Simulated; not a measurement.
Structures of equal composition on the (111)B surface of zinc-blende GaSb (Sb plane on top): 2x2 Mg adatom at H3; 2x2 Mg adatom at T4. The slabs share one bottom face, and each structure is named by its start. These are constructed structures in small cells; real faces may alloy, dewet or reconstruct in larger ones, and not all known structures of the face are among them. Slabs of about 15 Å with all that they carry, Fermi-Dirac smearing of 0.025 eV. Bottom of the slabs: H caps. Relaxed from the named starts with such symmetry as they have, on meshes of like density; energies extrapolated to zero smearing; no spin-orbit coupling, no U. Spin-polarised runs, if any, are marked in brackets, and their order is one that fits the cell; the others ran without spin. Where a second, spin-polarised start was run, the lower counts.

Host crystal: zinc-blende GaSb, a metal or without a clear band gap (PBE, scalar-relativistic without spin-orbit coupling).

Method: PBE (plane waves to 420 eV, PAW).

Q: Order them by energy per 1x1 cell (lowest first) at the level PBE.

A: 2x2 Mg adatom at T4 (0.000 eV [spin start, no net moment], no gap over 0.04 eV on the mesh), 2x2 Mg adatom at H3 (0.013 eV [spin start, no net moment], no gap over 0.04 eV on the mesh)
